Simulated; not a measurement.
Start of a relaxation of rock-salt TiN (1 1 1) on cubic LaAlO3 (1 1 1) (film strained to the substrate, faces as cut), prepared with a machine-learned potential:

```yaml
crystal:
  lattice:
    - [5.39147, 0.00000, 0.00887]
    - [-2.69574, 4.66915, 0.01338]
    - [-1.53323, -0.29716, 22.98727]
  atoms:
    - { symbol: La, position: [0.68154, 0.35789, 0.10195] }
    - { symbol: Al, position: [0.33714, 0.68938, 0.05636] }
    - { symbol: O, position: [0.23294, 0.36454, 0.09936] }
    - { symbol: O, position: [0.14669, 0.81578, 0.09958] }
    - { symbol: O, position: [0.68712, 0.90585, 0.09463] }
    - { symbol: La, position: [0.37003, 0.69416, 0.19740] }
    - { symbol: Al, position: [0.02437, 0.02586, 0.14378] }
    - { symbol: O, position: [0.82420, 0.68946, 0.19103] }
    - { symbol: O, position: [0.89721, 0.23017, 0.19044] }
    - { symbol: O, position: [0.36356, 0.15528, 0.19491] }
    - { symbol: La, position: [0.06826, 0.03480, 0.29376] }
    - { symbol: Al, position: [0.71708, 0.36330, 0.24205] }
    - { symbol: O, position: [0.60518, 0.03430, 0.28902] }
    - { symbol: O, position: [0.53992, 0.50399, 0.28961] }
    - { symbol: O, position: [0.07287, 0.56878, 0.28567] }
    - { symbol: La, position: [0.76143, 0.37228, 0.38766] }
    - { symbol: Al, position: [0.41389, 0.70298, 0.33933] }
    - { symbol: O, position: [0.21750, 0.36653, 0.38325] }
    - { symbol: O, position: [0.28236, 0.90078, 0.38274] }
    - { symbol: O, position: [0.75379, 0.83685, 0.38702] }
    - { symbol: La, position: [0.46341, 0.70787, 0.48638] }
    - { symbol: Al, position: [0.11047, 0.04055, 0.43633] }
    - { symbol: O, position: [0.99617, 0.70461, 0.48029] }
    - { symbol: O, position: [0.91883, 0.17585, 0.48071] }
    - { symbol: O, position: [0.47482, 0.26162, 0.47480] }
    - { symbol: Al, position: [0.81625, 0.38098, 0.52391] }
    - { symbol: N, position: [0.86517, 0.90333, 0.59593] }
    - { symbol: N, position: [0.57667, 0.25650, 0.59024] }
    - { symbol: N, position: [0.18989, 0.56094, 0.58637] }
    - { symbol: N, position: [0.90965, 0.24647, 0.69019] }
    - { symbol: N, position: [0.56602, 0.57486, 0.68946] }
    - { symbol: N, position: [0.24540, 0.91735, 0.68925] }
    - { symbol: N, position: [0.93726, 0.58539, 0.79107] }
    - { symbol: N, position: [0.60412, 0.91809, 0.79120] }
    - { symbol: N, position: [0.27051, 0.25100, 0.79135] }
    - { symbol: N, position: [0.96850, 0.92418, 0.89490] }
    - { symbol: N, position: [0.63457, 0.25663, 0.89466] }
    - { symbol: N, position: [0.30203, 0.58948, 0.89429] }
    - { symbol: Ti, position: [0.89602, 0.58833, 0.63652] }
    - { symbol: Ti, position: [0.55180, 0.90830, 0.63195] }
    - { symbol: Ti, position: [0.21885, 0.24026, 0.62684] }
    - { symbol: Ti, position: [0.92253, 0.91934, 0.73730] }
    - { symbol: Ti, position: [0.58596, 0.24783, 0.73714] }
    - { symbol: Ti, position: [0.25520, 0.57921, 0.73751] }
    - { symbol: Ti, position: [0.95104, 0.25361, 0.83918] }
    - { symbol: Ti, position: [0.61898, 0.58732, 0.83912] }
    - { symbol: Ti, position: [0.28518, 0.92051, 0.83917] }
    - { symbol: Ti, position: [0.98195, 0.59244, 0.93676] }
    - { symbol: Ti, position: [0.64621, 0.92490, 0.93694] }
    - { symbol: Ti, position: [0.31484, 0.26040, 0.93678] }
```

Method: PBE (plane waves to 420 eV, PAW). Spin–orbit coupling is left out; the runs are not spin-polarised. Its k-point mesh 6×6×1, Fermi–Dirac width 0.05 eV.

Held fixed: cell quantities a, b, gamma; free forces relaxed under 0.04 eV/Å.

What does it relax into, and how much energy is released?

The energy falls by 1.131 eV, and the end has space group P1.

```yaml
crystal:
  lattice:
    - [5.38870, -0.00094, 0.17309]
    - [-2.69465, 4.66952, -0.05095]
    - [-0.83206, -0.20921, 22.90521]
  atoms:
    - { symbol: La, position: [0.66573, 0.31175, 0.09603] }
    - { symbol: Al, position: [0.33129, 0.64415, 0.05101] }
    - { symbol: O, position: [0.21993, 0.31984, 0.09432] }
    - { symbol: O, position: [0.12017, 0.75801, 0.09408] }
    - { symbol: O, position: [0.65886, 0.85820, 0.09363] }
    - { symbol: La, position: [0.33341, 0.64541, 0.19016] }
    - { symbol: Al, position: [0.99962, 0.97847, 0.13732] }
    - { symbol: O, position: [0.79383, 0.64574, 0.18836] }
    - { symbol: O, position: [0.87307, 0.18425, 0.18854] }
    - { symbol: O, position: [0.33264, 0.10507, 0.18861] }
    - { symbol: La, position: [0.00149, 0.97955, 0.28484] }
    - { symbol: Al, position: [0.66742, 0.31238, 0.23647] }
    - { symbol: O, position: [0.53946, 0.97985, 0.28507] }
    - { symbol: O, position: [0.46390, 0.44184, 0.28496] }
    - { symbol: O, position: [0.00143, 0.51736, 0.28487] }
    - { symbol: La, position: [0.66920, 0.31342, 0.37837] }
    - { symbol: Al, position: [0.33524, 0.64642, 0.33379] }
    - { symbol: O, position: [0.13014, 0.31287, 0.38135] }
    - { symbol: O, position: [0.20744, 0.85183, 0.38142] }
    - { symbol: O, position: [0.66917, 0.77435, 0.38154] }
    - { symbol: La, position: [0.33712, 0.64731, 0.47680] }
    - { symbol: Al, position: [0.00301, 0.98015, 0.43184] }
    - { symbol: O, position: [0.87888, 0.64096, 0.47584] }
    - { symbol: O, position: [0.78999, 0.10586, 0.47576] }
    - { symbol: O, position: [0.34320, 0.19477, 0.47569] }
    - { symbol: Al, position: [0.67103, 0.31390, 0.51393] }
    - { symbol: N, position: [0.99830, 0.97729, 0.59791] }
    - { symbol: N, position: [0.66512, 0.30965, 0.59313] }
    - { symbol: N, position: [0.33333, 0.64276, 0.59118] }
    - { symbol: N, position: [0.00012, 0.30672, 0.69200] }
    - { symbol: N, position: [0.66417, 0.63741, 0.69168] }
    - { symbol: N, position: [0.33472, 0.97165, 0.69204] }
    - { symbol: N, position: [0.00194, 0.63932, 0.79488] }
    - { symbol: N, position: [0.66633, 0.97358, 0.79498] }
    - { symbol: N, position: [0.33665, 0.30922, 0.79501] }
    - { symbol: N, position: [0.00311, 0.97496, 0.90406] }
    - { symbol: N, position: [0.67005, 0.30866, 0.90171] }
    - { symbol: N, position: [0.33717, 0.64224, 0.89986] }
    - { symbol: Ti, position: [0.00818, 0.66401, 0.63360] }
    - { symbol: Ti, position: [0.67159, 0.97875, 0.63289] }
    - { symbol: Ti, position: [0.32641, 0.32027, 0.63210] }
    - { symbol: Ti, position: [0.00048, 0.97111, 0.74531] }
    - { symbol: Ti, position: [0.66472, 0.30169, 0.74305] }
    - { symbol: Ti, position: [0.33386, 0.63613, 0.74435] }
    - { symbol: Ti, position: [0.00041, 0.30614, 0.84725] }
    - { symbol: Ti, position: [0.67125, 0.64246, 0.84766] }
    - { symbol: Ti, position: [0.33617, 0.97720, 0.84755] }
    - { symbol: Ti, position: [0.00938, 0.64147, 0.94620] }
    - { symbol: Ti, position: [0.66491, 0.97589, 0.94675] }
    - { symbol: Ti, position: [0.34035, 0.31887, 0.94634] }
```
